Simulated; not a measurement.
## PBE against PBEsol: MgO, x(Ca) = 0.25, 8 atoms, R-3m

Consider MgO in the rock salt structure (space group Fm-3m, No. 225; a = 4.254 Å).

(Cell as relaxed with PBE.)

Levels (PAW): PBE (420 eV, no spin-orbit coupling); PBEsol (420 eV, no spin-orbit coupling).

Each level relaxes its own structure.

```
base                        PBE      PBEsol
-------------------  ----------  ----------
volume per atom         9.62 Å³     9.35 Å³
lattice parameter a  8.038 bohr  7.964 bohr
band gap                4.46 eV     4.62 eV
```

It is then changed as follows: Ca replaces 25.0 % of the Mg, ordered in a cell of 8 atoms (starting symmetry R-3m) and fully relaxed.

| quantity | PBE | PBEsol |
|---|---|---|
| band gap | 4.15 eV | ___ |
| shift of the gap caused by the change | -0.31 eV | ___ |
| hole mass | 0.38 mₑ along c, 2.5 mₑ across (at Γ) | ___ |
| volume per atom | 10.70 Å³ | ___ |
| electron mass | 0.35 mₑ (at Γ) | ___ |

Task: Given the PBE results, estimate those of PBEsol.

Result: 
- band gap, PBEsol: 4.30 eV
- shift of the gap caused by the change, PBEsol: -0.32 eV
- hole mass, PBEsol: 0.37 mₑ along c, 2.4 mₑ across (at Γ)
- volume per atom, PBEsol: 10.37 Å³
- electron mass, PBEsol: 0.36 mₑ (at Γ)

PBE's band gap lies 0.144 eV below PBEsol's; PBE's volume per atom lies 0.33 Å³ above PBEsol's (3.2 %). Neither level is exact; PBEsol is the comparison here, not a measurement.

These are small ordered cells, not random alloys; other orderings at the same x differ. Masses are band curvatures over ±0.01 Å⁻¹ around the edge. No phonon test of stability was made.
